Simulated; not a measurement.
## The (100) surface of silicon, 2 pairs of surface atoms bonded, Ge on one of 4 atoms of the third shell, no caps (bottom of the slab: built like the top, H on every dangling bond, free)

Computed with PBE (plane waves to 420 eV, PAW).

Set-up: 44 atoms, 14.0 Å thick at the start with caps and adatoms; mesh 4x4x1; 0.025 eV smearing; dipole correction on; 8 atoms held, the rest relaxed; symmetry of the start imposed; no spin, no spin-orbit, no U. In PBE it lies 0.10 eV a 1x1 cell over the lowest computed structure of the same composition (2 pairs of surface atoms bonded, Ge on one of 4 surface atoms, no caps).

```
Item                                                                    Value
-----------------------------------------------  ----------------------------
gap of the slab on its k-mesh                                         0.30 eV
highest filled level below the top vacuum level                       5.02 eV
energy released by relaxation                                         2.48 eV
cost                                             very roughly 13 core-minutes
```
